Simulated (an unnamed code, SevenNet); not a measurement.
**How the bulk modulus of antifluorite Rb2S moves with the method**

No measured value is used here.

```json
[
 {"level (code)": "SevenNet-0 (SevenNet)", "value (GPa)": "(withheld)", "cell (Å³/atom)": "40.13"},
 {"level (code)": "SevenNet-l3i5 (SevenNet)", "value (GPa)": "14.9", "cell (Å³/atom)": "40.52"},
 {"level (code)": "LDA (unnamed code)", "value (GPa)": "(withheld)", "cell (Å³/atom)": "35.48"},
 {"level (code)": "PBE (unnamed code)", "value (GPa)": "15.7", "cell (Å³/atom)": "40.05"},
 {"level (code)": "PBEsol (unnamed code)", "value (GPa)": "17.6", "cell (Å³/atom)": "37.65"},
 {"level (code)": "r²SCAN (unnamed code)", "value (GPa)": "17.5", "cell (Å³/atom)": "39.09"},
 {"level (code)": "HSE06 (unnamed code)", "value (GPa)": "16.9", "cell (Å³/atom)": "39.28"},
 {"level (code)": "PBE0 (unnamed code)", "value (GPa)": "17.0", "cell (Å³/atom)": "39.20"}
]
```

Problem. Fill in the missing entries.

Solution. 
- SevenNet-0 (SevenNet), value (GPa): 15.3
- LDA (unnamed code), value (GPa): 20.8

Each level is taken at its own relaxed cell. Cutoffs and k meshes differ between the levels. The unnamed code's density-functional and Hartree–Fock values are scalar-relativistic unless marked +SOC, with PAW data made under PBE.

Machine-learned potentials (SevenNet-0, SevenNet-l3i5) are trained on DFT data, which may include these solids.
